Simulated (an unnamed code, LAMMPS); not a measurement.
Σ113 (15 1 0) [001] symmetric tilt, annealed from start 2, in Al (fcc). Cell 30.38 × 16.17 × 25.66 Å, Al744, 744 atoms. Prepared with Mendelev's EAM (Al_mm.eam.fs) in LAMMPS: 40 ps at 600 K, cooling over 40 ps and minimisation with the cell free along the normal, at the potential's lattice parameter; then scaled to the PBE one. 

Basis: localised support functions (accuracy medium) on a full density matrix. k-points: zone centre alone; occupations: Fermi-Dirac, 0.10 eV; spin polarisation not allowed. No spin-orbit coupling.

Task: Give the bonding at the level PBE, support functions at accuracy medium on the grid of 420 eV run with the unnamed code.

Result: 
- coordination (neighbours within 3.362 Å): 0.3 % 9-fold, 1.1 % 10-fold, 9.9 % 11-fold, 88.4 % 12-fold, 0.3 % 13-fold
- Al-Al bonds, mean ± spread: 2.880 ± 0.080 Å
- pressure: -1.01 GPa
